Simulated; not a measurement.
How far PBE and r2SCAN part for ZnSe, Se → Te

The reference is ZnSe in the zinc blende structure (space group F-43m, No. 216; a = 5.7330 Å).

(Cell as relaxed with PBE.)

Levels (PAW, earlier PAW set): PBE (420 eV, no spin-orbit coupling); r2SCAN (500 eV, scalar-relativistic without spin-orbit coupling).

Each level relaxes its own structure.

```json
[
 {"base": "volume per atom", "PBE": "23.55 Å³", "r2SCAN": "22.74 Å³"},
 {"base": "lattice parameter a", "PBE": "5.733 Å", "r2SCAN": "5.666 Å"},
 {"base": "band gap", "PBE": "1.15 eV", "r2SCAN": "1.86 eV"}
]
```

It is then changed as follows: every Se is replaced by Te, then cell and atoms are relaxed.

```csv
quantity,PBE,r2SCAN
lattice parameter a,6.180 Å,___
gap character,direct at Γ,___
band gap,1.07 eV,___
```

**Question.** What does r2SCAN give?

**Answer.** 
- lattice parameter a, r2SCAN: 6.115 Å
- gap character, r2SCAN: direct at Γ
- band gap, r2SCAN: 1.78 eV

PBE's lattice parameter a lies 0.065 Å above r2SCAN's (1.1 %); PBE's band gap lies 0.71 eV below r2SCAN's; the two agree on the gap character. Neither level is exact; r2SCAN is the comparison here, not a measurement.

With Te present, leaving out spin-orbit coupling can change the band edges. Stability against distortions was not tested.
